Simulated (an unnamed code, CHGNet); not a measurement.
**L1₀ (CuAu-type) CoPt: properties by level of theory**

Reference values: lattice constant a 2.694 Å (measured, temperature not stated, not corrected to a static lattice, P4/mmm two-atom cell, a_fct/√2; as tabulated in Karoui et al. (2013), arXiv:1204.5845); lattice parameter c 3.707 Å (measured, temperature not stated, no zero-point or thermal correction; as tabulated in Karoui et al. (2013), arXiv:1204.5845).

```csv
level (code),lattice constant a (Å),c axis length (Å)
CHGNet 0.3.0,2.700,3.673
BLYP (unnamed code),2.743,3.798
PBE (unnamed code),2.694,3.728
PBE-D3(BJ) (unnamed code),2.668,3.681
r²SCAN (unnamed code),2.675,3.732
```

Differences from the reference values (errors of the level alone only where the reference is corrected to a static lattice):

| level | lattice constant a (%) | lattice parameter c (%) |
|---|---|---|
| CHGNet 0.3.0 | +0.22 | -0.92 |
| BLYP | +1.82 | +2.45 |
| PBE | 0.00 | +0.57 |
| PBE-D3(BJ) | -0.97 | -0.70 |
| r²SCAN | -0.71 | +0.67 |

Nearest: lattice constant a, not ranked (reference at room or unstated temperature); lattice parameter c, not ranked (reference at room or unstated temperature).

Machine-learned potentials (CHGNet 0.3.0) are trained on DFT data: a solid inside that data is no test of them.

The unnamed code's density-functional and Hartree–Fock values are scalar-relativistic unless marked +SOC, with PAW data made under PBE.

Spin-polarised runs: BLYP (parallel moments), PBE (parallel moments), PBE-D3(BJ) (parallel moments), r²SCAN (parallel moments).

Differences are worked out from the printed values.

Computed values are for the static lattice.

The unnamed code is a program for electronic structure.
